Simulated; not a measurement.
O on the 1x1 (100) surface of rock-salt TiN (cut with top plane N + Ti), one in a 2x1 cell, energies for each (18.0 Å²). Energies are against ½ O2(g), without zero-point or thermal terms; each row is named by its start.

Host crystal: rock-salt TiN, a metal or without a clear band gap (PBE).

The numbers are results of PBE (plane waves to 420 eV, PAW), not measurements.

Slab: 17 atoms, 6.5 Å thick at the start under the adsorbate (thin: gaps and levels are the slab's own); k 5x10x1, smearing 0.1 eV, dipole-corrected; 8 atoms held, the rest relaxed; each run with such symmetry as its start has; spin where the adsorbate may keep a moment, no spin-orbit, no U, no dispersion correction.

A negative adsorption energy means that the adsorbate is more stable on the surface than in its reference. Starts that drift may end in the same place. Heights count from the host atoms within 0.3 Å of the top one.

```json
[
 {"starting site": "top N (the adsorbate paired with a surface N atom)", "E_ads (eV)": "0.07", "height (Å)": "1.33", "nearest host atom (Å)": "N 1.41", "bonded to": "N + 4 Ti", "Δ work function (eV)": "1.61", "lateral drift (Å)": "0.0", "moment (μB)": "0.0"},
 {"starting site": "top Ti", "E_ads (eV)": "-2.38", "height (Å)": "1.62", "nearest host atom (Å)": "Ti 1.62", "bonded to": "Ti", "Δ work function (eV)": "4.36", "lateral drift (Å)": "0.0", "moment (μB)": "0.0"},
 {"starting site": "hollow N-N-Ti-Ti", "E_ads (eV)": "-2.23", "height (Å)": "[?]", "nearest host atom (Å)": "Ti 1.89", "bonded to": "2 Ti", "Δ work function (eV)": "[?]", "lateral drift (Å)": "0.0", "moment (μB)": "–"},
 {"starting site": "bridge N-Ti (span 2.1 Å)", "E_ads (eV)": "-2.38", "height (Å)": "1.62", "nearest host atom (Å)": "Ti 1.62", "bonded to": "Ti", "Δ work function (eV)": "4.36", "lateral drift (Å)": "1.0", "moment (μB)": "–"}
]
```

Problem. Complete the blanks.

Solution. 
- hollow N-N-Ti-Ti, height (Å): 1.15
- hollow N-N-Ti-Ti, Δ work function (eV): 2.51
